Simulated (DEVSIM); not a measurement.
Device: Co/Ta2O5/SiO2/n-Si capacitor, at 300 K.

| layer (left to right) | material | thickness (nm) | Nd (cm⁻³) |
|---|---|---|---|
| 1 | Ta2O5 | 6.10 | - |
| 2 | SiO2 | 0.720 | - |
| 3 | Si | 1200 | 2.3e17 |

Metal gate on the left, work function 5 eV. Fixed charge at the semiconductor interface -3.6e11 cm⁻² (in units of +e); no interface traps.

The device is made up for the run: typed textbook-type constants, with dimensions and the other settings drawn at random. Values at 300 K.

```tsv
parameter	Ta2O5	SiO2	Si
gap (eV)	4.4	9	1.124
affinity (eV)	3.3	0.9	4.05
permittivity	24	3.9	11.7
Nc (cm⁻³)	-	-	2.86e19
Nv (cm⁻³)	-	-	3.1e19
```

Model (solved in DEVSIM): 1D Poisson equation in equilibrium, Boltzmann statistics, complete ionisation; no quantum confinement or tunnelling. Metal contacts follow the ideal Schottky-Mott rule: no Fermi-level pinning, no interface dipoles.

Tabulate band edges, carrier densities and field at 0.2 V on the gate.

Energies count from the Fermi level of the right contact; mesh points crowd at the junctions.

| x (μm) | Ec (eV) | Ev (eV) | n (cm⁻³) | p (cm⁻³) | field (V/cm) |
|---|---|---|---|---|---|
| 0.000 | 1.500 | -2.900 | < 1e2 | < 1e2 | -67000 |
| 0.001103 | 1.493 | -2.907 | < 1e2 | < 1e2 | -67000 |
| 0.002745 | 1.482 | -2.918 | < 1e2 | < 1e2 | -67000 |
| 0.004594 | 1.469 | -2.931 | < 1e2 | < 1e2 | -67000 |
| 0.006097 | 1.459 | -2.941 | < 1e2 | < 1e2 | -230000 |
| 0.006531 | 3.841 | -5.159 | < 1e2 | < 1e2 | -410000 |
| 0.007344 | 0.669 | -0.455 | 1.6e8 | 7.1e11 | -190000 |
| 0.01001 | 0.619 | -0.505 | 1.1e9 | 1.0e11 | -180000 |
| 0.01481 | 0.536 | -0.588 | 2.9e10 | 4.0e9 | -170000 |
| 0.02429 | 0.395 | -0.729 | 6.7e12 | 1.7e7 | -130000 |
| 0.04488 | 0.198 | -0.926 | 1.3e16 | 8800 | -59000 |
| 0.1103 | 0.125 | -0.999 | 2.3e17 | 510 | -67 |
| 0.2186 | 0.125 | -0.999 | 2.3e17 | 510 | ≈ 0 |
| 0.4539 | 0.125 | -0.999 | 2.3e17 | 510 | ≈ 0 |
| 0.9024 | 0.125 | -0.999 | 2.3e17 | 510 | ≈ 0 |
| 1.058 | 0.125 | -0.999 | 2.3e17 | 510 | ≈ 0 |
| 1.137 | 0.125 | -0.999 | 2.3e17 | 510 | ≈ 0 |
| 1.173 | 0.125 | -0.999 | 2.3e17 | 510 | ≈ 0 |
| 1.195 | 0.125 | -0.999 | 2.3e17 | 510 | ≈ 0 |
| 1.202 | 0.125 | -0.999 | 2.3e17 | 510 | ≈ 0 |
| 1.205 | 0.125 | -0.999 | 2.3e17 | 510 | ≈ 0 |
| 1.207 | 0.125 | -0.999 | 2.3e17 | 510 | ≈ 0 |
